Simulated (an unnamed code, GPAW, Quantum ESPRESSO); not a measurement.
**Cu3Sn (Pmmn, 8 atoms in the cell) computed with different codes at matched settings**

Self-consistent single point.

```
CELL_PARAMETERS angstrom
      4.32369     0.00000     0.00000
      0.00000     5.43252     0.00000
      0.00000     0.00000     4.76457
ATOMIC_POSITIONS crystal
  Cu 0.50000 0.00000 0.30100
  Cu 0.00000 0.50000 0.69900
  Cu 0.00000 0.75052 0.15581
  Cu 0.00000 0.24948 0.15581
  Cu 0.50000 0.74948 0.84419
  Cu 0.50000 0.25052 0.84419
  Sn 0.50000 0.50000 0.34118
  Sn 0.00000 0.00000 0.65882
```

All programs got the same cell, k-point mesh and kind of occupations (in the unnamed code's words: kpoints.mp_grid.grid = 4 3 4; scf.occupations.method = fermi_dirac; scf.occupations.width = 0.1 eV); potentials, basis and cutoffs are each program's usual ones.

```
code                                                              model  pressure (GPa)  largest force (eV/Å)   cutoff
----------------  -----------------------------------------------------  --------------  --------------------  -------
GPAW              PBEsol, GPAW PAW datasets PBEsol (made by gpaw-setup)           -1.49                 0.057   800 eV
unnamed                                 PBEsol, PAW files made with PBE           -1.86                 0.060  default
Quantum ESPRESSO           PBEsol, PSlibrary PAW (PBE) pseudopotentials           -2.60                 0.062    55 Ry
```

Size of the force on each atom (eV/Å): Sizes of forces hide their directions.

| code | Cu1 | Cu2 | Cu3 | Cu4 | Cu5 | Cu6 | Sn7 | Sn8 |
|---|---|---|---|---|---|---|---|---|
| GPAW | 0.009 | 0.009 | 0.057 | 0.057 | 0.057 | 0.057 | 0.005 | 0.005 |
| unnamed code | 0.034 | 0.034 | 0.060 | 0.060 | 0.060 | 0.060 | 0.003 | 0.003 |
| Quantum ESPRESSO | 0.038 | 0.038 | 0.062 | 0.062 | 0.062 | 0.062 | 0.002 | 0.002 |

The spread over the programs that give each value: pressure within 1.11 GPa; largest force within 0.005 eV/Å.

The starting cell comes from a database of computed structures (which also holds hypothetical and non-ambient phases and stackings), without a prior relaxation at this level. On the unnamed code's run: Spin polarisation is off. Without a gap this mesh is coarse (it stands for a supercell whose shortest vector is 16 Å).

### Question
Why do the programs differ, and what cannot be compared?

### Answer
Differences of this kind can come from the potentials, where these differ, and from what each basis and cutoff leave unconverged. The valence holds different numbers of electrons (GPAW 94, the unnamed code 142, Quantum ESPRESSO 94). The zero of total energies and Fermi levels follows the potentials and each program's conventions, so they are not compared here. The unnamed code's pressure is given at a fixed set of plane waves, as the other plane-wave codes print theirs; with its correction for the finite basis it is -1.78 GPa.

The shared mesh is coarse (it stands for a supercell whose shortest vector is 16 Å), so the values are not converged in it.

Left out of this page: ABINIT (stopped by limits of time or memory); CP2K (unsound by tests on forces, stress, charge or solver warnings); Elk and FLEUR (not drawn, or without a comparable value).

Keys are those of the unnamed code.
